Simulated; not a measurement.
For As (model structure, started from the C4 type, I4₁32, No. 214, 4 atoms in the cell), LDA (PAW) gives:

lattice constant a: 6.843 Å
cohesive energy: 3.17 eV/atom

What does r²SCAN+rVV10 (plane waves, PAW) give for the same quantities?


- lattice constant a: 6.873 Å (grows by 0.4 %)
- cohesive energy: 2.25 eV/atom (shrinks by 0.92 eV/atom)

Changes are worked out from the printed values.

Unless a cell is named, each level is at its own relaxed cell (LDA 40.05, r²SCAN+rVV10 40.58 Å³/atom).

The program's density-functional and Hartree–Fock values are scalar-relativistic unless marked +SOC, with PAW data made under PBE.

A model structure was made by putting elements into a prototype or built by hand; it is no filed structure, need not be a known phase, and can be a saddle point held by its symmetry.
